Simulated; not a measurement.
**A computed series for ZnCu2SnS4: point defects**

The reference is an 8-atom supercell of ZnCu2SnS4 (space group I-4, No. 82; a = 5.374 Å, c = 10.754 Å) at its relaxed geometry.

One neutral defect a cell, atoms relaxed at fixed cell.

Method: PBEsol/PAW, no spin-orbit coupling, earlier PAW set.

| case | pressure | largest displacement of a host atom from its site in the perfect cell |
|---|---|---|
| perfect supercell | 0.0 GPa | – |
| Sn on a Cu site (antisite), symmetric start | 17.8 GPa | 0.26 Å |
| Cu on a Zn site (antisite) | ___ | ___ |
| Al on a Cu site, symmetric start | 8.1 GPa | 0.21 Å |
| Cu on a Sn site (antisite) | -7.9 GPa | 0.14 Å |

Problem. Complete the table.

Solution. 
- Cu on a Zn site (antisite), pressure: -2.7 GPa
- Cu on a Zn site (antisite), largest displacement of a host atom from its site in the perfect cell: 0.05 Å

The magnetic state is the one reached from the starting moments; the real material's order can differ, and small cells can't hold many antiferromagnetic ones. The cell is small, so the values are those of an ordered compound at a high defect concentration; dilute-limit values will differ. A case with no gap was solved on a k-mesh chosen for an insulator, which is coarse for it. Defects with a symmetric start kept the site's symmetry and may sit on a saddle; the others started slightly shaken. Starting moments died away, wholly or in part, for Sn on a Cu site (antisite), Cu on a Zn site (antisite), Al on a Cu site and Cu on a Sn site (antisite); another magnetic solution may exist. Spin-polarised in the final run: Sn on a Cu site (antisite), Cu on a Zn site (antisite), Al on a Cu site and Cu on a Sn site (antisite); the other runs are not.
